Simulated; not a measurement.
A structure of PtSe2 on PtSe2 (PtSe2 octahedral (1T); facing Se atop Se, which symmetry holds and which is mostly a maximum against sliding) off equilibrium:

```xyz
6
Lattice="3.7067 0.0000 0.0000 -1.8534 3.2101 0.0000 0.0000 0.0000 26.3400" Properties=species:S:1:pos:R:3 pbc="T T T"
Se     1.8534     1.0700     9.0000
Pt     0.0000     0.0000    10.3100
Se     0.0000     2.1401    11.6200
Se     0.0000     2.1401    14.7200
Pt     1.8534     1.0700    16.0300
Se     0.0000     0.0000    17.3400
```

These are PBE+D3(BJ) (plane waves to 420 eV, PAW) values and carry that method's errors. No spin–orbit coupling. Its k-point mesh 9×9×1, Fermi–Dirac width 0.01 eV. A dipole correction is on.

Task: What forces act on the atoms (eV/Å, in the order given)?

Result: 
| atom | Fx | Fy | Fz |
|---|---|---|---|
| Se1 | 0.000 | 0.000 | -0.187 |
| Pt2 | 0.000 | 0.000 | -0.036 |
| Se3 | 0.000 | 0.000 | -0.176 |
| Se4 | 0.000 | 0.000 | 0.176 |
| Pt5 | 0.000 | 0.000 | 0.036 |
| Se6 | 0.000 | 0.000 | 0.187 |
